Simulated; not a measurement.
We look at the formation energy of the neutral Ti_i in Si (diamond, Fd-3m). Reaction: Ti (hcp) + 16 Si (diamond) → cell A.

Cell A: a supercell of 16 sites of Si (diamond, Fd-3m) with Ti off the lattice sites (10 Si at 2.44–2.77 Å); spin state with PBE: net moment 1.0 μB a cell, k-point mesh 5×5×5.
```
TiSi16
1.0
    7.73533     0.00000     0.00000
    3.86767     6.69899     0.00000
    3.86767     2.23300     6.31587
Si Ti
16 1
Cartesian
  1.93383   1.08596   0.76789
 -0.01695   0.00979   0.00692
  3.89411   2.21773   3.96901
  1.93383   1.05259   3.18053
  3.89411   4.48127   0.76789
  1.93383   3.34950  -0.06779
  5.80150   5.58250   3.94742
  3.92302   4.49795   3.18053
  5.80150   1.11650   0.78948
  3.88462   0.00979   0.00692
  7.70889   2.21773   3.96901
  5.80150   1.11650   3.13718
  7.70889   4.48127   0.76789
  5.80150   3.32993   0.00692
  9.66917   5.61303   3.96901
  7.67998   4.49795   3.18053
  9.66917   3.34950   2.36845
```

Reference: Ti (hcp, P6₃/mmc), 2 atoms in the cell; spin state with PBE: run without spin, k-point mesh 24×24×14 on the run's own vectors. Conventional cell: a = 2.9396 Å, b = 2.9396 Å, c = 4.6537 Å, α = 90.00°, β = 90.00°, γ = 120.00°.

Reference: Si (diamond, Fd-3m), 16 atoms in the cell, the relaxed perfect crystal repeated, atoms not moved again, k-point mesh 5×5×5 on the run's own vectors.

Plane-wave PAW calculations with the program, its PAW set soft_1, cutoff 420 eV. The structures are at rest with PBE, within the held lattices. Neutral cells; Fermi-Dirac smearing of at most 0.10 eV in the solids, energies taken to zero width. A dispersion term (D3(BJ), or D4 for r2SCAN) was computed beside these levels and is taken off wherever the name lacks it. Space groups of crystals are read within 0.01 Å. Static lattices, no vibrational contributions. The structures are the rest points that the relaxations reached, not proven lowest. Spin states are those reached from the starting moments, not proven ground states. No correction for cell size. The cell is small for its defects, so this is an ordered compound on the host's lattice rather than an isolated defect.

Task: Estimate the value that PBE returns for this input.

Result: 1.53 eV, for Ti (hcp) + 16 Si (diamond) → cell A.
